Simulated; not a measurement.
N on the 1x1 (111) surface of fcc Ag, one in a 2x1 cell, started at the site 'hollow Ag-Ag-Ag over Ag at depth 4.7 Å'

Method: PBE (plane waves to 420 eV, PAW).

Set-up: 9 atoms, 7.1 Å thick at the start under the adsorbate (thin: gaps and levels are the slab's own); mesh 6x12x1; 0.1 eV smearing; dipole correction on; 4 atoms held, the rest relaxed; held to the start's symmetry, so lower structures may exist; spin-polarised, no spin-orbit, no U, no dispersion correction. The starting moment vanished. At the end it is bonded to 3 Ag. In PBE it is, or lies within 0.03 eV of, the lowest of the starts that converged.

```json
{
 "adsorption energy against ½ N2(g)": "3.36 eV",
 "work_function_of_the_top_face": "6.31 eV",
 "change_of_the_work_function": "1.87 eV",
 "change_of_the_step_from_the_bottom_to_the_top_vacuum_level_against_the_clean_slab": "1.80 eV",
 "energy_released_by_relaxation": "0.36 eV",
 "height of the binding atom over the mean of the host atoms within 0.3 Å of the top one": "1.075 Å",
 "magnetic_moment_of_the_cell": "0.00 μB",
 "nearest_host_atoms_of_the_binding_atom": "Ag at 2.04 Å, Ag at 2.06 Å, Ag at 3.87 Å",
 "largest_move_of_a_host_atom": "0.18 Å",
 "cost": "roughly 24 core-minutes"
}
```

A negative adsorption energy means that the adsorbate is more stable on the surface than in its reference.
